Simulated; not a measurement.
Base system: TlAs in the CsCl type structure (space group Pm-3m, No. 221; a = 3.602 Å; a hypothetical phase, not in the database extracts checked; relaxed with 0.1 eV smearing). Axes: x, y, z lie along the cube axes.

The values are results of PBEsol, spin-orbit coupling left out, not measurements.

A first run, uniaxial strain ε_zz = +2.02 %, gives secant values C11 ≈ 43 GPa and C12 ≈ 59 GPa from its stress. A second run applies isotropic strain −1.54 %.

**Question.** What does linear elasticity predict for the bulk modulus −ΔP/(ΔV/V₀) in the second run, and what does the run give?

**Answer.** Linear elasticity: (C11 + 2 C12)/3 = 54 GPa. The run gives 66 GPa; any difference comes from nonlinear terms at these strains and numerical noise.

C11 below C12 breaks the stability condition for a cubic crystal, so these secant values point to an instability against tetragonal shear; the cubic cell is held by symmetry. Other distortions were not tested. The final runs are not spin-polarised.
